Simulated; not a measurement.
# Response to strain in Mo

Base system: Mo in the bcc (W type) structure (space group Im-3m, No. 229; relaxed with 0.1 eV smearing).

```yaml
crystal:
  lattice:
    - [-1.58059, 1.58059, 1.58059]
    - [1.58059, -1.58059, 1.58059]
    - [1.58059, 1.58059, -1.58059]
  atoms:
    - { symbol: Mo, position: [0.00000, 0.00000, 0.00000] }
```

Cartesian axes are those of the cell as printed.

Strains are applied to the cell and any free atomic positions relax.

Level of theory: DFT with PBE, PAW potentials and a 420 eV plane-wave cutoff, without spin-orbit coupling, earlier PAW set.

Candidates:
(a) tensor shear ε_xz = −0.94 %
(b) isotropic strain −2.32 %
(c) strain tensor (xx, yy, zz, yz, xz, xy) = (+1.70, +0.11, +0.69, +1.10, +0.36, −1.46) %

Notes on the quantities. energy relative to the base: free energy F.

Q: Order them by energy relative to the base, lowest first.

A: (a) tensor shear ε_xz = −0.94 % (+1.7 meV/atom), (c) strain tensor (xx, yy, zz, yz, xz, xy) = (+1.70, +0.11, +0.69, +1.10, +0.36, −1.46) % (+16 meV/atom), (b) isotropic strain −2.32 % (+67 meV/atom)

Whether these cells are dynamically stable was not tested. All final runs are without spin polarisation.
